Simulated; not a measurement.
Cost and result by functional for the adsorption energy of H2O on the 1x1 (110) surface of zinc-blende GaAs (cut with top plane As + Ga), one in a 2x1 cell, started at the site 'bridge As-Ga (span 5.0 Å)', in the program (plane waves, PAW). Single points on the PBE structure, on one kind of machine; costs are rough ratios of the slab run's core time (references not counted) to the cheapest single point. r2SCAN's cost holds its higher cutoff (500 against 420 eV). Differences are taken against HSE06 for comparison alone: no measured value is at hand, so the table doesn't rank accuracy. HSE06 ran on a coarser k-mesh, which lowers its cost and may carry part of its shift.

Host crystal: zinc-blende GaAs, with a band gap (PBE, scalar-relativistic without spin-orbit coupling).

Model: 23-atom slab, 8.6 Å thick at the start under the adsorbate (thin: gaps and levels are the slab's own), 3x4x1 mesh, Fermi-Dirac 0.01 eV, dipole correction, 8 atoms held, the rest relaxed; no symmetry held; no spin, no spin-orbit, no U, no dispersion correction. At the end it is bonded to Ga. In PBE it is, or lies within 0.03 eV of, the lowest of the starts that converged. These notes are the PBE run's. Adsorption energies are against H2O(g). A negative adsorption energy means that the adsorbate is more stable on the surface than in its reference.

```json
[
 {"functional": "RPBE", "relative cost": "1", "adsorption energy (eV)": "-0.42", "less HSE06 (eV)": "0.26"},
 {"functional": "r2SCAN", "relative cost": "2", "adsorption energy (eV)": "-0.82", "less HSE06 (eV)": "-0.13"},
 {"functional": "HSE06", "relative cost": "40", "adsorption energy (eV)": "-0.69", "less HSE06 (eV)": "0.00"},
 {"functional": "PBE (the relaxed run's value)", "relative cost": "–", "adsorption energy (eV)": "-0.65", "less HSE06 (eV)": "0.04"}
]
```

The values span 0.39 eV, while the single points' costs differ by a factor of roughly 40. Differences are of unrounded values.

The program is an electronic-structure code.
